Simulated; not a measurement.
## GaAs (R3m): band-edge transport data

Consider the following.

```xyz
2
Lattice="-0.0205 2.8138 2.8138 2.8138 -0.0205 2.8138 2.8138 2.8138 -0.0205" Properties=species:S:1:pos:R:3 pbc="T T T"
Ga    -0.0029    -0.0029    -0.0029
As     1.4047     1.4047     1.4047
```

Method: r2SCAN with spin-orbit coupling, rigid bands (plane waves, PAW). Condition of this run: uniaxial stress along [111] of 1.2 GPa (compression positive) (the target of the relaxation). Cell: cell and atoms relaxed with PBEsol, then loaded as said.

```json
{
 "band_gap": "0.90 eV",
 "electron conductivity mass (300 K, dilute)": "0.061 mₑ",
 "hole conductivity mass (300 K, dilute)": "0.32 mₑ",
 "effective density of states N_c (300 K)": "3.4e17 cm⁻³",
 "effective density of states N_v (300 K)": "5.6e18 cm⁻³",
 "density_of_states_mass_electrons": "0.057 mₑ",
 "density_of_states_mass_holes": "0.37 mₑ",
 "Seebeck coefficient, n-type 1e19 cm⁻³, 300 K": "-69 μV/K",
 "Seebeck coefficient, p-type 1e19 cm⁻³, 300 K": "224 μV/K"
}
```

Rigid bands; masses and Seebeck coefficients take one relaxation time τ for all states and one kind of carrier; polarons and phonon drag are left out. Geometry: cell and atoms relaxed with PBEsol.
